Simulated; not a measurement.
Surface energy of the (320) surface of bcc V in its 1x1 cell, outermost plane spacing 0.42 Å in the ideal cut, worked from total energies, which count from the potentials' own zero.

All values below come from r2SCAN, at the PBE geometry (plane waves to 500 eV, PAW).

Set-up: 26 atoms, 10.4 Å thick at the start (thin: gaps and levels are the slab's own); mesh 13x4x1; 0.1 eV smearing; dipole correction on; single point; on the structure that PBE left under its start's symmetry; no spin, no spin-orbit, no U.

| quantity | value |
|---|---|
| slab, V26 | -75832.6937 eV |
| bulk cell, V, on the slab's in-plane mesh | -2917.0638 eV |
| area of one face | 32.389 Å² |

Problem. What surface energy follows, as the mean over the slab's two faces?

Solution. the slab holds N = 26 bulk cells, so E(slab) − N·E(bulk) = 10.966 eV. Divided by 2A = 64.78 Å² this is 169.3 meV/Å², and with 1 eV/Å² = 16.02 J/m², γ = 2.71 J/m².
